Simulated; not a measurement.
# Uncharged defects in Ru (hcp)

Each row is a formation energy against the perfect crystal and the reservoirs in brackets; V_X is an empty X site, X_Y an X atom on a Y site, X_i an atom off the sites. Values in eV.

Computed with an electronic-structure code (plane waves, PAW), the program's default PAW set, cutoff 420 eV, 500 eV for r2SCAN. The structures are at rest with PBE, within the held lattices; other levels are single points on them. Neutral cells; Fermi-Dirac smearing of at most 0.10 eV in the solids, energies taken to zero width. The lattices are those relaxed with PBE, so at other levels the solids can be strained, which adds to the spread. Larger cells are relaxed from a start prepared with the learned potential CHGNet, on a coarser mesh till forces fall under 0.03 eV/Å, which some starts already meet. A dispersion term (D3(BJ), or D4 for r2SCAN) was computed beside these levels and is taken off wherever the name lacks it. The PAW files were made for PBE and serve at the other functionals too. Space groups of crystals are read within 0.01 Å. No zero-point or thermal terms. No structure search was made; lower ones may exist. The runs are scalar-relativistic, without spin-orbit coupling. No Hubbard U is applied. No correction for cell size. Mesh and cell size may move defect energies by 0.1 eV or more. For some rows a cell is symmetric and got no random move, so less symmetric positions weren't tried.

| system | PBE | r2SCAN |
|---|---|---|
| Ir_Ru (64 sites; Ir (fcc)) | -0.22 | -0.26 |
| Zr_Ru (64 sites; Zr (hcp)) | -0.32 | -0.63 |
| W_Ru (64 sites; W (bcc)) | -0.27 | -0.32 |
| Os_Ru (64 sites; Os (hcp)) | -0.03 | -0.05 |
| Pd_Ru (64 sites; Pd (fcc)) | 0.63 | 0.64 |
| Ti_Ru (64 sites; Ti (hcp)) | -1.01 | ? |
| Al_Ru (64 sites; Al (fcc)) | -0.57 | -0.67 |
| V_Ru (96 sites; V_Ru amid 12 Ru) | 2.84 | 3.08 |
| Re_Ru (64 sites; Re (hcp)) | -0.29 | ? |
| F_i (64 sites; F_i amid 6 Ru; F2 (gas)) | 3.87 | ? |

Task: Fill in the missing entries.

Result: 
- Ti_Ru (64 sites; Ti (hcp)), r2SCAN: -1.17
- Re_Ru (64 sites; Re (hcp)), r2SCAN: -0.35
- F_i (64 sites; F_i amid 6 Ru; F2 (gas)), r2SCAN: 3.07

The program is a quantum-chemistry and plane-wave code.
